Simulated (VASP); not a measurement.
## HfO2: energy against the displacement of an atom

HfO2 (fluorite, Fm-3m, 10.305 Å³/atom and stress up to 0.30 GPa in the relaxed cell, cube axes along x, y and z) under a displacement u of the O atom at (3.737, 3.737, 3.737) Å, one of 3 in the cell, and of all its periodic images, along (1, 1, 1). LDA in VASP (plane waves, PAW), 600 eV, 10×10×10 Γ-centred mesh, Gaussian smearing 0.05 eV; the cell and the other atoms are held. Against the start cell, which lies near the measured one, the relaxed cell differs by -5.7 % in volume; the values below rest on it.

Here u stands for displacement and y for E less E0.

```
displacement (Å)  E less E0 (meV/cell)
----------------  --------------------
-0.070                            28.5
-0.040                             9.6
-0.020                             2.4
0.000                              0.0
0.020                              2.5
0.040                             10.4
0.070                             32.9
0.180                                ?
```

### Question
Using a parabola, estimate the missing y at u = 0.180 from the other rows, showing the fit.

### Answer
Least squares gives y = -0.04 + 24.78·u + 6272.7·u². Residuals (row less fit): -0.46, 0.59, 0.43, 0.04, -0.46, -0.59, 0.47; standard error 0.62 (degrees of freedom: 4). Twice the quadratic coefficient is the force constant of this zone-centre displacement, 12.5 ± 0.2 eV/Å². At the withheld row, y = -0.04 + 24.78 × 0.18 + 6272.7 × 0.18² = 207.66 meV/cell. The calculation gives 246.0 meV/cell, 38.34 meV/cell above the prediction (15.6 % of the range of y in the table). The row lies outside the fitted rows, so this is an extrapolation. From the scatter of the fitted rows alone, a prediction at this place has a standard error of 3.85 meV/cell, so the miss is 10.0 times that.

A polynomial of degree 3 through the 12 other runs of the series gives 242.3 there, so most of the miss is curvature that the fit leaves out. HfO2 is here the high-temperature cubic form, which is unstable at 0 K; the monoclinic form is the stable one. Rows are the converged runs of the series near zero and its far end, less any whose ions stayed unrelaxed beside relaxed ones; series whose fitted rows scatter by over a few per cent of the range, as at a crossing or softening among them, aren't shown in this form. Most that stay on the fit to the last digits aren't either.
